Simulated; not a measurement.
Consider this model of molten Ga$_{24}$O$_{36}$H$_{2}$. The frame is taken from the liquid, at a set temperature of 2400 K (mean kinetic temperature of the stretch 2476 K), run with the CHGNet potential and a short-range wall. O atoms were pushed apart under 1.9 Å during the dynamics, to hinder bonds among them. The volume is set by the preparation, not predicted. It is a model cell: composition and starting density were chosen by hand, and all elements were melted together. Formal charges leave 2 electrons over. The stretch lasted under a few ps.

```xyz
62
Lattice="9.1141 0.0000 0.0000 0.0000 9.1141 0.0000 0.0000 0.0000 9.1141" Properties=species:S:1:pos:R:3 pbc="T T T"
Ga     7.5176     3.4829     3.7633
Ga     5.5290     8.5623     8.1835
Ga     8.5241     2.4895     1.1163
Ga     4.9233     1.1993     2.7188
Ga     7.0421     5.6320     8.0611
Ga     1.7452     0.4007     1.1235
Ga     3.1017     0.1295     5.6739
Ga     6.1749     2.4515     8.5668
Ga     1.1565     5.5055     7.3436
Ga     0.3342     5.9606     1.0219
Ga     3.0046     7.6053     8.7228
Ga     4.5109     4.4110     3.4435
Ga     4.0740     4.8950     7.3275
Ga     5.8407     1.9444     5.6007
Ga     1.4263     2.2024     3.7814
Ga     0.6270     5.0900     5.0652
Ga     2.4385     3.8494     1.0804
Ga     9.0884     1.9882     6.0451
Ga     3.0644     7.7140     2.3645
Ga     8.2403     8.3437     2.4470
Ga     8.0434     7.6176     5.6609
Ga     3.5330     1.6191     8.2803
Ga     8.8399     8.7651     8.3286
Ga     4.6276     7.0088     4.5336
O      3.8192     9.0503     7.4868
O      7.2836     3.2712     5.6768
O      8.0441     6.9403     1.5387
O      0.7239     3.7642     6.3417
O      4.4407     4.9256     5.6081
O      3.4920     3.7106     8.6809
O      5.7801     4.3720     7.8033
O      3.0575     7.7866     4.6064
O      1.8035     0.3017     8.4385
O      6.3302     7.7444     4.8928
O      0.8446     4.5166     9.1057
O      0.3493     4.0529     3.6817
O      8.9652     0.0929     6.4889
O      2.0479     1.8796     5.4269
O      8.5831     6.0819     7.1159
O      1.1429     8.4437     2.6402
O      2.2625     6.3598     1.4723
O      6.7580     0.7749     7.4631
O      4.6618     6.2503     2.9618
O      1.2942     2.2604     1.2552
O      2.7656     6.3157     7.2646
O      7.3466     3.2907     1.9486
O      4.5854     0.8695     4.7072
O      8.8302     6.7487     4.4077
O      3.1281     3.5136     2.6970
O      0.5114     7.2415     8.7508
O      7.8803     3.1747     8.6110
O      4.7164     7.1058     9.0080
O      5.5841     2.7065     3.7522
O      4.9660     1.9796     0.4871
O      6.5842     7.2523     7.4916
O      6.2707     8.9953     2.8180
O      3.6060     0.2028     1.8586
O      4.4193     2.4589     6.8862
O      8.2544     0.6487     0.7630
O      8.5748     1.6947     3.9780
H      6.6602     0.3383     1.9841
H      6.1615     8.6007     4.6923
```

All values below come from PBE, scalar-relativistic without spin-orbit coupling (plane waves to 420 eV, PAW). Sampling: the zone centre alone; Fermi-Dirac width 0.1 eV; no spin polarisation.

Task: What static pressure (without the ions' kinetic part) does the frame have on this sampling and cutoff?

Result: 6.35 GPa

Task: What forces act on the atoms?

Result: 
```csv
atom,Fx,Fy,Fz
Ga1,1.14,-1.93,0.17
Ga2,1.89,-0.13,-0.97
Ga3,2.95,-0.98,-3.59
Ga4,-0.34,1.62,0.79
Ga5,-0.09,-1.90,-0.34
Ga6,-1.84,1.41,2.36
Ga7,0.28,2.84,-0.15
Ga8,4.20,2.90,-4.30
Ga9,-0.77,-1.78,3.42
Ga10,1.14,1.08,0.16
Ga11,-1.81,-1.48,-1.37
Ga12,0.18,-0.18,2.12
Ga13,0.37,-1.45,1.13
Ga14,-1.22,1.64,2.14
Ga15,-1.90,1.63,-1.99
Ga16,-1.51,1.53,-1.42
Ga17,-0.85,1.08,-2.39
Ga18,-1.10,0.61,-0.65
Ga19,-0.80,-3.48,3.01
Ga20,2.02,2.15,1.83
Ga21,-0.49,0.58,3.97
Ga22,0.22,2.87,-0.38
Ga23,-1.03,1.45,-0.56
Ga24,1.96,-2.28,3.38
O25,0.57,-1.32,-1.66
O26,-0.11,-1.46,-0.58
O27,-1.77,-3.25,-0.89
O28,1.04,1.16,0.91
O29,0.29,1.88,-5.28
O30,-2.23,-0.12,1.09
O31,1.07,0.80,1.26
O32,-1.66,-0.12,-0.71
O33,-0.04,0.68,0.55
O34,0.11,-4.32,1.28
O35,0.88,0.79,1.07
O36,0.55,-0.76,-2.04
O37,0.24,-0.55,-0.43
O38,0.19,-2.64,0.63
O39,-0.70,-0.51,-2.75
O40,-0.12,1.98,-1.19
O41,-0.10,-1.01,-0.93
O42,-1.97,0.67,0.74
O43,-0.15,-1.19,-1.67
O44,0.42,-0.58,1.50
O45,0.23,0.32,0.34
O46,-3.14,2.76,3.26
O47,-0.10,-2.03,-0.28
O48,1.75,-1.78,-1.28
O49,-0.35,-0.76,1.20
O50,2.32,0.17,0.40
O51,-0.02,-0.74,-0.68
O52,-0.54,0.68,1.62
O53,-0.22,2.39,-1.28
O54,-3.33,-3.38,4.14
O55,0.98,1.31,-1.21
O56,1.95,0.94,-2.61
O57,-0.29,1.19,-0.70
O58,1.47,-0.68,-0.88
O59,0.09,-1.95,0.90
O60,1.58,-0.74,0.56
H61,-0.59,-0.44,0.35
H62,-0.95,4.82,-1.13
```
(forces in eV/Å)
